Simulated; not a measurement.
A self-consistent single point of CaCd2Sb2 (P-3m1, 5 atoms in the cell) with the unnamed code.

Computed with LDA (PW92), default PAW files made with PBE (plane waves; the unnamed code).

```yaml
crystal:
  lattice:
    - [4.68925, 0.00000, 0.00000]
    - [-2.34462, 4.06101, 0.00000]
    - [0.00000, 0.00000, 8.11251]
  atoms:
    - { symbol: Ca, position: [0.00000, 0.00000, 0.00000] }
    - { symbol: Cd, position: [0.33333, 0.66667, 0.63000] }
    - { symbol: Cd, position: [0.66667, 0.33333, 0.37000] }
    - { symbol: Sb, position: [0.33333, 0.66667, 0.26000] }
    - { symbol: Sb, position: [0.66667, 0.33333, 0.74000] }
```

Reference input (self-consistent single point, DFT, LDA (PW92), plane waves, default PAW files made with PBE): basis.ecutwfc = 420 eV; kpoints.mp_grid.grid = 6 6 3; hamiltonian.xc = lda; hamiltonian.pseudopotentials = {kind: paw} (the program's default PAW files); scf.occupations.method = fermi_dirac; scf.occupations.width = 0.1 eV. This run's input differs from it in these lines:

Unnamed-code input:
```diff
@@ -14,3 +14,3 @@
 kpoints:
-  mp_grid: { grid: [6, 6, 3] }
+  mp_grid: { grid: [5, 5, 3] }
 hamiltonian:
```

Output, abridged:

```
SCF iter   1: F=—  HF=-30681.922908 eV  |F-HF|=—  |Δ(HF+E_count)|=         —  Δρ=7.18e-3  dr2=5.84e-2  ethr=1.77e-3  ⟨swp⟩=10.4  Hψ=2600  notcnv=0
all-band conjugate gradients solve this SCF's bands
preconditioner: auto → Kerker (q_TF=auto, 2.445 Å⁻¹)
SCF iter   2: F=—  HF=-30681.912276 eV  |F-HF|=—  |Δ(HF+E_count)|=   1.06e-2  Δρ=3.20e-3  dr2=1.58e-2  ethr=7.30e-5  ⟨swp⟩=2.4  Hψ=984  notcnv=0
   [... lines left out ...]
SCF iter   6: F=—  HF=-30681.908908 eV  |F-HF|=—  |Δ(HF+E_count)|=   2.45e-5  Δρ=6.32e-5  dr2=2.12e-5  ethr=1.47e-7  ⟨swp⟩=2.2  Hψ=931  notcnv=0
SCF iter   7: F=—  HF=-30681.908906 eV  |F-HF|=—  |Δ(HF+E_count)|=   1.97e-6  Δρ=2.09e-5  dr2=1.73e-6  ethr=2.65e-8  ⟨swp⟩=2.0  Hψ=797  notcnv=0
SCF iter   8: F=—  HF=-30681.908906 eV  |F-HF|=—  |Δ(HF+E_count)|=   1.09e-7  Δρ=7.82e-6  dr2=3.57e-7  ethr=2.16e-9  ⟨swp⟩=2.8  Hψ=998  notcnv=0
SCF iter   9: F=-30681.908906 eV  HF=-30681.908906 eV  |F-HF|=1.39e-8  |Δ(HF+E_count)|=   3.88e-8  Δρ=3.62e-6  dr2=2.73e-8  ethr=1.25e-10  ⟨swp⟩=6.8  Hψ=2206  notcnv=0
SCF 1 converged in 9 iterations: F = -30681.908906 eV  dr2 = 2.73e-8
Free energy (F): -30681.908906 eV
Internal energy: -30681.893558 eV  (E = F + TS)
E sigma→0 (E₀):  -30681.901232 eV
Entropy (-TS):   -0.015348 eV (-3.070 meV/atom)
Fermi energy:    8.669245 eV
--- Forces (eV/Å), atoms counted from 1 ---
  atom   1  Ca     0.00000000     0.00000000     0.00000000
  atom   2  Cd    -0.00000000     0.00000000     0.00285387
  atom   3  Cd     0.00000000    -0.00000000    -0.00285387
  atom   4  Sb    -0.00000000     0.00000000    -0.43399257
  atom   5  Sb     0.00000000    -0.00000000     0.43399257
--- Stress (GPa, compression-positive) ---
       -3.396326       0.000000      -0.000000
        0.000000      -3.396326       0.000000
       -0.000000       0.000000      -5.514355
  P = ⅓ Tr σ = -4.1023 GPa (-41.023 kbar)
  The stress holds the Pulay correction. Without it, at fixed plane waves, as pw.x and ABINIT print it: P = -4.1241 GPa
```

The run converged in 9 iterations. Against the reference run the free energy rises by 6.5 meV/atom, the pressure moves little (-4.13 to -4.10 GPa) and the largest force moves little (0.427 to 0.434 eV/Å).

The starting cell was generated: these elements placed on a structure prototype, without a prior relaxation; it need not be a known phase or ordering of this composition. With a pressure of about -4 GPa the cell is away from its equilibrium volume at this level. The unnamed code's pressure includes its estimate of the finite-basis (Pulay) stress. The run gives no clean gap (levels at the Fermi energy touch, overlap or are partly filled at this smearing), which alone does not show that the compound is a metal.
